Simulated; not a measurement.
A structure of monoclinic HfO2 with two Y and one O vacancy, 48 sites off equilibrium:

```xyz
47
Lattice="10.3230 0.0000 0.0000 0.0000 10.4240 0.0000 -0.8983 0.0000 5.2765" Properties=species:S:1:pos:R:3 pbc="T T T"
Y      0.6861     2.4254     3.7220
Hf     0.8256     7.5914     3.7240
Hf     5.8849     2.5566     3.7913
Hf     5.8862     7.5691     3.7356
Hf     3.2551     2.9226     1.4888
Hf     3.4546     8.0635     1.5451
Y      8.5280     2.7629     1.5111
Hf     8.6187     7.9728     1.6208
Hf     2.9946     5.0183     4.1752
Hf     2.9755    10.2642     4.1468
Hf     8.1453     5.0146     4.2417
Hf     8.2591    10.0601     4.2787
Hf     1.2553     0.2078     1.0721
Hf     1.1821     5.4889     1.0437
Hf     6.4281     0.0600     0.8521
Hf     6.3443     5.4191     1.1222
O     -0.3818     0.6579     4.4135
O     -0.3602     6.0342     4.3739
O      4.6135     1.0461     4.5262
O      4.6879     6.1239     4.4798
O      4.7098     4.1606     0.7241
O      4.6550     9.5781     0.8081
O      9.7808     4.4791     0.8603
O      9.7921     9.4914     0.8724
O      4.1509     3.4785     3.3109
O      4.2480     8.7997     3.4353
O      9.0488     3.3547     3.6085
O      9.3688     8.5416     3.5212
O      0.0896     1.6660     1.6972
O      0.0864     7.0085     1.7903
O      6.5699     1.5456     2.1824
O      5.1644     6.9401     1.8451
O      1.4379     3.9902     5.2042
O      1.4766     9.0755     5.1392
O      6.4934     3.9240     5.1920
O      6.5933     8.9753     5.1728
O      2.8491     1.3505     0.1441
O      2.8407     6.5801     0.1099
O      7.9727     1.2179    -0.2141
O      7.9123     6.5242     0.1953
O      2.4981     1.2456     2.6721
O      2.4052     6.5162     2.7556
O      7.5019     6.5744     2.8301
O      1.8549     4.0500     2.4794
O      1.8857     9.1559     2.5126
O      6.8441     4.1360     2.6313
O      7.1461     9.2919     2.5302
```

These are PBE (plane waves to 420 eV, PAW) values and carry that method's errors. Spin–orbit coupling is left out. Its k-point mesh 2×2×4, Fermi–Dirac width 0.01 eV.

Problem. What forces act on the atoms (eV/Å, in the order given), and what is the pressure?

Solution. 
```csv
atom,Fx,Fy,Fz
Y1,0.029,-0.037,0.057
Hf2,0.132,-0.006,0.171
Hf3,0.067,-0.011,0.359
Hf4,0.058,-0.022,0.189
Hf5,-0.224,0.097,-0.135
Hf6,-0.165,-0.098,-0.106
Y7,0.158,0.320,-0.122
Hf8,-0.131,-0.063,-0.161
Hf9,-0.143,-0.113,-0.150
Hf10,-0.216,0.056,-0.129
Hf11,0.061,0.073,-0.252
Hf12,0.084,0.015,0.068
Hf13,0.003,0.012,0.241
Hf14,-0.016,-0.164,0.261
Hf15,0.150,-0.183,0.046
Hf16,0.136,0.099,0.234
O17,-0.075,0.031,-0.157
O18,-0.061,-0.029,-0.013
O19,-0.019,0.112,-0.010
O20,-0.086,-0.051,-0.023
O21,0.121,0.029,0.014
O22,0.054,0.096,0.037
O23,-0.053,-0.098,0.088
O24,0.051,0.133,-0.164
O25,0.181,-0.124,-0.066
O26,0.123,-0.094,-0.028
O27,0.168,-0.326,-0.208
O28,0.036,0.049,-0.039
O29,-0.264,0.287,0.170
O30,-0.075,0.158,0.023
O31,0.104,0.060,0.098
O32,-0.128,0.050,-0.064
O33,-0.126,-0.211,-0.137
O34,-0.103,-0.061,0.059
O35,-0.014,-0.127,-0.004
O36,-0.060,-0.005,0.037
O37,-0.001,0.052,-0.126
O38,0.124,0.065,-0.068
O39,0.084,0.102,0.160
O40,0.063,0.087,-0.137
O41,0.056,0.079,-0.027
O42,0.094,-0.025,-0.066
O43,0.089,-0.179,-0.112
O44,-0.035,-0.069,0.110
O45,-0.140,0.070,0.026
O46,-0.030,-0.157,0.050
O47,-0.059,0.123,0.005
```

Pressure: 5.70 GPa.
